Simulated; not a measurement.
# AgBr under a change: tensor shear ε_xy = −0.92 %

The reference is AgBr in the rock salt structure (space group Fm-3m, No. 225; a = 5.785 Å). Axes: x, y, z lie along the cube axes.

Now apply this change: a pure shear with ε_xy = ε_yx = -0.0092, atoms relaxed at fixed cell.

Method: r2SCAN (PAW; 500 eV plane waves; no spin-orbit coupling). k-mesh 10×10×10 (Γ-centred); smearing 0.05 eV (Fermi–Dirac).

The volume per atom is still 24.20 Å³ and the space group becomes Immm (No. 71) (base: Fm-3m (No. 225)). The shortest interatomic distance stays 2.892 Å and the energy stays essentially unchanged. The pressure (mean of the normal stresses, compression positive) is still 0.00 GPa and the band gap drops by 0.01 eV, from 1.29 eV to 1.28 eV. The gap character amounts to indirect, R → Γ and the smallest direct gap decreases by 0.045 eV, from 3.20 eV to 3.16 eV. The electron mass stays 0.22 mₑ (at Γ) and the valley order (the lowest conduction-band minima on the path, energy above the VBM, named in the base's zone) becomes Γ 1.28 eV; X along [001] 2.22 eV; X along [010] 2.23 eV (base: Γ 1.29 eV; X along ⟨100⟩ 2.24 eV). The stress (xx, yy, zz, yz, xz, xy; compression positive) comes out as (0.00, 0.00, -0.01, 0.00, 0.00, 0.14) GPa.

Final structure:

```
AgBr
1.0
   -0.02661     2.89239     2.89239
    2.89239    -0.02661     2.89239
    2.86578     2.86578     0.00000
Br Ag
1 1
Cartesian
  0.00000   0.00000   0.00000
  2.86578   2.86578   2.89239
```

Cost of the whole job for the changed cell (relaxation, final SCF and bands): roughly 30 core-seconds.

The cells carry an imposed strain or load. Masses are band curvatures over ±0.01 Å⁻¹ around the edge. Stability against distortions was not tested. k-point labels follow each cell's own Brillouin zone.
